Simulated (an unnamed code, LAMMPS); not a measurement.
**Crystalline C (diamond), 1000 atoms, one frame of classical dynamics at 300 K, cell scaled from the potential's lattice parameter to the PBE one and held**

Cell 17.86 × 17.86 × 17.86 Å, C1000, 1000 atoms. Prepared with Erhart-Albe potential (SiC_Erhart-Albe.tersoff) (LAMMPS): 30 ps at 300 K at fixed volume, last frame. 

Reference forces: PBE, support functions at accuracy medium on the grid of 420 eV (unnamed code), root mean square 0.890 eV/Å, about 6 core-hours (a rough figure). Code of the cheap level: LAMMPS.

```
level                                                                 force error, rms (eV/Å)  slope of its forces against PBE's
--------------------------------------------------------------------  -----------------------  ---------------------------------
classical potential, Erhart-Albe potential (SiC_Erhart-Albe.tersoff)                        ?                               1.49
```

**Question.** What belongs in the gaps?

**Answer.** 
- classical potential, Erhart-Albe potential (SiC_Erhart-Albe.tersoff), force error, rms (eV/Å): 0.458
